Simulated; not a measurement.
## A computed series for CsSnI3: pressure series

Take CsSnI3 in the cubic perovskite structure (space group Pm-3m, No. 221; a = 6.224 Å) as the base.

Cell and atoms are relaxed at each pressure.

Calculations: r2SCAN, spin-orbit coupling left out.

```tsv
pressure (GPa)	volume per atom (Å³/atom)
-2	57.169
-1	?
0	48.232
0.3	47.435
0.7	46.478
1.5	44.807
3	42.417
7.5	37.790
10	36.045
```

Task: Fit the third-order Birch–Murnaghan form P(V) = (3B₀/2)[(V₀/V)^(7/3) − (V₀/V)^(5/3)]·[1 + (3/4)(B₀′ − 4)((V₀/V)^(2/3) − 1)] (squares taken in P) to the rows shown and predict the withheld row.

Result: Least squares on the printed values gives V₀ = 48.217 Å³/atom, B₀ = 17.4 GPa, B₀′ = 4.6; this predicts 51.570 Å³/atom, and the run gives 51.534 Å³/atom, 0.036 lower.

The mesh was chosen for an insulator and is coarse for the gapless case. Load acts through the strain it causes; cell and atoms are relaxed under it. Stability against distortions was not tested. No other phases were tried under pressure. All final runs are without spin polarisation. Many cubic perovskites are stable only at high temperature; tilts and polar distortions were not tested.
